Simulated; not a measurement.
## InSe under a change: pressure 0.3 GPa

Take InSe in the beta-GaS type structure (space group P6_3/mmc, No. 194; a = 3.9529 Å, c = 16.3089 Å; layered, stacked along the Cartesian z axis) as the base.

One thing is altered: a hydrostatic pressure of 0.3 GPa.

Calculations: PBEsol-D3(BJ)/PAW, spin-orbit coupling left out. Γ-centred 10×10×2 mesh, Fermi–Dirac width 0.05 eV.

| quantity | base | changed | shift |
|---|---|---|---|
| volume per atom | 27.59 Å³ | 27.35 Å³ | -0.24 Å³ |
| density | 5.83 g/cm³ | 5.88 g/cm³ | +0.05 g/cm³ |
| c/a ratio | 4.126 | 4.120 | -0.006 |
| enthalpy H = E + PV relative to the base's energy | – | +0.05 eV/atom | – |
| band gap (an upper bound: an edge found on the path is not a true extremum; the base alone) | 0.43 eV | 0.46 eV | +0.020 eV |

Final structure:

```yaml
crystal:
  lattice:
    - [3.94348, 0.00000, 0.00000]
    - [-1.97174, 3.41515, 0.00000]
    - [0.00000, 0.00000, 16.24732]
  atoms:
    - { symbol: In, position: [0.33333, 0.66667, 0.66554] }
    - { symbol: In, position: [0.66667, 0.33333, 0.16554] }
    - { symbol: In, position: [0.66667, 0.33333, 0.33446] }
    - { symbol: In, position: [0.33333, 0.66667, 0.83446] }
    - { symbol: Se, position: [0.33333, 0.66667, 0.08573] }
    - { symbol: Se, position: [0.66667, 0.33333, 0.58573] }
    - { symbol: Se, position: [0.66667, 0.33333, 0.91427] }
    - { symbol: Se, position: [0.33333, 0.66667, 0.41427] }
```

Load acts through the strain it causes; cell and atoms are relaxed under it. Stability against distortions was not tested.
